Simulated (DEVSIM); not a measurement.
Structure: Mo/Ta2O5/n-Ge capacitor, at 300 K.

```tsv
layer (left to right)	material	thickness (nm)	Nd (cm⁻³)
1	Ta2O5	2.30	-
2	Ge	940	4e17
```

Metal gate on the left, work function 4.6 eV. Fixed charge at the semiconductor interface -3.1e11 cm⁻² (in units of +e); interface traps 6e11 cm⁻² eV⁻¹, uniform in energy, neutral level at 0.5 of the gap above the valence band.

The device is made up for the run: typed textbook-type constants, with dimensions and the other settings drawn at random. Values at 300 K.

```
parameter      Ta2O5       Ge
-------------  -----  -------
gap (eV)         4.4    0.664
affinity (eV)    3.3        4
permittivity      24       16
Nc (cm⁻³)          -  1.04e19
Nv (cm⁻³)          -     6e18
```

DEVSIM, 1D Poisson equation in equilibrium, Boltzmann statistics, complete ionisation; no quantum confinement or tunnelling. Metal contacts follow the ideal Schottky-Mott rule: no Fermi-level pinning, no interface dipoles.

The fixed charge was swept, all else fixed.

```csv
fixed charge (cm^-2),flat-band voltage (V),threshold voltage (band bending 2φF) (V)
-1.26e13,0.74,0.19
-6.46e12,0.63,0.08
-3.1e11,0.52,-0.02
5.84e12,0.42,-0.13
1.2e13,0.31,___
```

Task: Fill in the missing entries.

Result: 
- 1.2e13, threshold voltage (band bending 2φF) (V): -0.24
